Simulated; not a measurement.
Cell and atoms of liquid or glassy (it is in mid-quench) Si$_{24}$O$_{12}$C$_{12}$N$_{20}$H$_{8}$: The frame is taken from the quench, at a set temperature of 2247 K (mean kinetic temperature of the ramp that ends there 2626 K), run with the CHGNet potential and a short-range wall. O and N atoms were pushed apart under 1.9 Å during the dynamics, to hinder bonds among them. The volume is set by the preparation, not predicted. It is a model cell: composition and starting density were chosen by hand, and all elements were melted together. Levels lie close to the Fermi energy in this frame, and no moments were tried. The stretch lasted under a few ps.

```
CELL_PARAMETERS angstrom
      9.78677     0.00000     0.00000
      0.00000     9.78677     0.00000
      0.00000     0.00000     9.78677
ATOMIC_POSITIONS crystal
  Si 0.98242 0.52394 0.81707
  Si 0.47714 0.80589 0.28627
  Si 0.59951 0.36789 0.63927
  Si 0.68371 0.59051 0.81969
  Si 0.34686 0.20853 0.52687
  Si 0.79574 0.85107 0.28014
  Si 0.05390 0.36585 0.50471
  Si 0.38643 0.82041 0.80489
  Si 0.63362 0.87504 0.81300
  Si 0.24253 0.03795 0.91591
  Si 0.56001 0.39699 0.40230
  Si 0.13299 0.10401 0.34284
  Si 0.26523 0.56082 0.50512
  Si 0.64023 0.07190 0.29099
  Si 0.39536 0.08338 0.18408
  Si 0.43130 0.52931 0.89035
  Si 0.13650 0.82930 0.55177
  Si 0.14057 0.23525 0.69075
  Si 0.91614 0.82158 0.96903
  Si 0.34311 0.33096 0.30439
  Si 0.70379 0.46933 0.18286
  Si 0.90358 0.08297 0.83794
  Si 0.61076 0.91029 0.50696
  Si 0.21082 0.38398 0.94091
  O  0.86492 0.90590 0.12899
  O  0.97190 0.70978 0.84042
  O  0.17974 0.93398 0.43777
  O  0.65186 0.91653 0.64878
  O  0.02179 0.16823 0.43973
  O  0.96952 0.82204 0.53505
  O  0.81922 0.91625 0.82029
  O  0.11966 0.70164 0.20136
  O  0.45491 0.89277 0.42828
  O  0.25318 0.10657 0.62597
  O  0.46753 0.26790 0.61161
  O  0.70664 0.37278 0.52326
  C  0.89651 0.46015 0.19024
  C  0.87208 0.73592 0.43041
  C  0.20693 0.03368 0.13104
  C  0.24576 0.37253 0.57614
  C  0.73147 0.65188 0.12176
  C  0.62195 0.15539 0.92613
  C  0.35707 0.43052 0.04308
  C  0.80160 0.45240 0.89045
  C  0.21629 0.74296 0.24956
  C  0.98142 0.44816 0.07826
  C  0.58002 0.63611 0.43195
  C  0.85681 0.60690 0.55041
  N  0.73125 0.67795 0.95798
  N  0.23923 0.70584 0.55969
  N  0.55245 0.24587 0.34758
  N  0.88207 0.36275 0.87037
  N  0.72072 0.96286 0.40419
  N  0.39530 0.45185 0.40694
  N  0.59347 0.71775 0.51757
  N  0.42340 0.36582 0.12697
  N  0.84988 0.59152 0.67490
  N  0.65915 0.73101 0.21384
  N  0.96094 0.15518 0.69832
  N  0.29757 0.17050 0.33234
  N  0.10597 0.39701 0.06396
  N  0.08201 0.03883 0.17973
  N  0.74065 0.15767 0.92816
  N  0.20309 0.21943 0.85380
  N  0.49874 0.96266 0.19918
  N  0.40806 0.71583 0.94063
  N  0.54142 0.44812 0.79312
  N  0.06604 0.96315 0.86081
  H  0.06199 0.88116 0.79737
  H  0.55331 0.14245 0.83341
  H  0.29181 0.50009 0.80895
  H  0.99249 0.05561 0.65619
  H  0.36053 0.11068 0.80959
  H  0.49222 0.75711 0.01548
  H  0.85126 0.63911 0.15067
  H  0.92605 0.55600 0.24424
```

Level of theory: PBE, scalar-relativistic without spin-orbit coupling (plane waves to 420 eV, PAW). Sampling: the zone centre alone; Fermi-Dirac width 0.1 eV; no spin polarisation. One k-point is coarse where levels lie close to the Fermi energy, as here: forces can move by some tenths of an eV/Å on a denser mesh.

Task: What static pressure (without the ions' kinetic part) does the frame have on this sampling and cutoff?

Result: 4.56 GPa

Task: Which atoms bear the largest forces, and how large is the r.m.s. force component?

Result: Si23 (9.04 eV/Å along [-0.70, -0.62, -0.34]), Si11 (8.13 eV/Å along [0.64, 0.73, -0.21]), O28 (7.80 eV/Å along [0.16, 0.37, 0.91]), N51 (7.17 eV/Å along [-0.17, -0.96, -0.20]), Si13 (7.16 eV/Å along [0.09, -0.96, -0.25]), N61 (6.91 eV/Å along [-0.90, 0.22, 0.38]), Si15 (6.46 eV/Å along [-0.74, 0.58, -0.34]), N49 (6.05 eV/Å along [0.01, 0.64, 0.77]). The r.m.s. component is 2.30 eV/Å.
